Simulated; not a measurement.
Take Co in the hcp (Mg type) structure (space group P6_3/mmc, No. 194; a = 2.456 Å, c = 3.972 Å; ferromagnetic; relaxed with 0.1 eV smearing) as the base. Axes: x lies along a and z along c of the hexagonal cell.

Level of theory: plane-wave PAW DFT at the PBEsol level (unnamed code 420 eV), spin-orbit coupling left out, earlier PAW set.

Perturbation: a pure shear with ε_yz = ε_zy = 0.0381, atoms relaxed at fixed cell.

**Question.** Predict the stress tensor and what it implies for the stiffness.

**Answer.** Stress of the strained cell less that of the base (GPa, compression positive):
```
    1.4     0.0     0.0
    0.0    -0.1    -7.7
    0.0    -7.7     1.9
```

Then −Δσ/γ with γ = 2ε = 0.0762 gives secant stiffness values (nonlinear terms included at this strain): C44 ≈ 100 GPa.

As a check, the harmonic strain energy −½ V₀ Δσ:ε is 19 meV/atom; the computed energy rise is 20 meV/atom.

The ferromagnetic order is that of real hcp cobalt. Stability against distortions was not tested.
